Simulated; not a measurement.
## Amorphous Al32O48

It comes from a melt-quench run on a machine-learned potential (CHGNet), relaxed afterwards by DFT. O atoms were pushed apart under 1.9 Å during the dynamics, to hinder bonds among them. It is the lowest in DFT energy of 2 quenches. It is a model cell: composition and starting density were chosen by hand, and all elements were melted together. No dispersion term was used.

Methods: PBE, scalar-relativistic without spin-orbit coupling; r2SCAN, scalar-relativistic without spin-orbit coupling; HSE06, scalar-relativistic without spin-orbit coupling. Geometry, pressure, stress and energy are those of the PBE run. Its sampling: a 2×2×2 Γ-centred mesh; Fermi-Dirac width 0.02 eV; no spin polarisation. Other functionals are single points at the zone centre (r2SCAN at 500 eV; exact exchange cut at the cell's faces), free to take moments where seeds were set. At PBE the levels at the filled edge of the gap are localised (band-tail or defect states), and the nearest spread-out levels lie 4.1 eV apart at the zone centre.

| Quantity | Value |
|---|---|
| Number of atoms in the cell | 80 |
| Density (volume relaxed, without dispersion) | 2.95 g/cm^3 |
| Volume per atom | 11.47 Å³ |
| Pressure on a 2×2×2 Γ-centred mesh | 0.05 GPa |
| Largest force and stress component on that mesh (the relaxation ran on the zone centre alone) | 0.02 eV/Å and 1.0 GPa |
| Energy relative to corundum (lowest mix at this level among the phases computed, not always the ambient ones) | 0.166 eV/atom |
| Level gap on a 2×2×2 Γ-centred mesh (PBE) | 3.36 eV |
| Level gap at the zone centre (PBE) | 3.41 eV |
| Level gap at the zone centre (r2SCAN) | 4.02 eV |
| Level gap at the zone centre (HSE06) | 5.09 eV |

Neighbours within Al-Al 2.66 Å, Al-O 2.22 Å, O-O 1.58 Å count as bonded. Two cations that share two anions don't count as bonded, nor two that share one unless they lie closer than Al-Al 2.59 Å.

```
Item                                                              Result
---------------------------------  -------------------------------------
Mean coordination of Al by anions  4.41 (20 with 4, 11 with 5, 1 with 6)
Mean coordination of O                        2.94 (3 with 2, 45 with 3)
Mean Al-O bond                     1.836 Å (spread 0.079 Å, 141 counted)
Bond angle at Al                               mean 107.5°, spread 20.7°
```

Its density started from a set value of 3.04 g/cm³. The quench (nominally 280 K/ps over its main leg) was far faster than any real one, so the model tends to hold more defects than a real film. One small periodic cell is one sample of the glass; other quenches scatter about these values. The volume was free in the relaxation, at fixed shape. Stress components on the final sampling reach 1.0 GPa.
